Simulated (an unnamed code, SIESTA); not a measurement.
## One structure in several programs: AlAg2 (Cmcm, 6 atoms in the cell)

Self-consistent single point.

```
CELL_PARAMETERS angstrom
      4.38055    -2.48456     0.00000
      4.38055     2.48456     0.00000
      0.00000     0.00000     4.61145
ATOMIC_POSITIONS crystal
  Al 0.82247 0.17753 0.75000
  Al 0.17753 0.82247 0.25000
  Ag 0.47566 0.84634 0.75000
  Ag 0.52434 0.15366 0.25000
  Ag 0.84634 0.47566 0.25000
  Ag 0.15366 0.52434 0.75000
```

Shared settings, as the unnamed code writes them: kpoints.mp_grid.grid = 6 6 5; magnetization.spin_orbit = true; scf.occupations.method = fermi_dirac; scf.occupations.width = 0.1 eV. Potentials and cutoffs stand in the table.

```csv
code,model,pressure (GPa),largest force (eV/Å),cutoff
SIESTA,"GGA PBEsol with spin-orbit coupling, numerical atomic orbitals DZP, PseudoDojo PBEsol fully relativistic norm-conserving potentials (rewritten from UPF to PSML)",–,0.141,grid 400 Ry
unnamed code,"PBEsol with spin-orbit coupling, PAW files made with PBE",-4.53,0.165,420 eV
```

Size of the force on each atom (eV/Å): Sizes of forces hide their directions.

```
code      Al1    Al2    Ag3    Ag4    Ag5    Ag6
------  -----  -----  -----  -----  -----  -----
SIESTA  0.141  0.141  0.112  0.112  0.112  0.112
unnamed  0.165  0.165  0.021  0.021  0.021  0.021
```

A dash marks a value that a program does not give, or that is left out as unsure.

The spread over the programs that give each value: largest force within 0.024 eV/Å.

SIESTA uses small atom-centred bases, whose incompleteness enters pressures, forces and empty levels differently from a plane-wave cutoff.

The starting cell comes from a database of computed structures (which also holds hypothetical and non-ambient phases and stackings), without a prior relaxation at this level. Its lattice was rescaled by a random factor within 2.5 % of one.

Keys are those of the unnamed code.
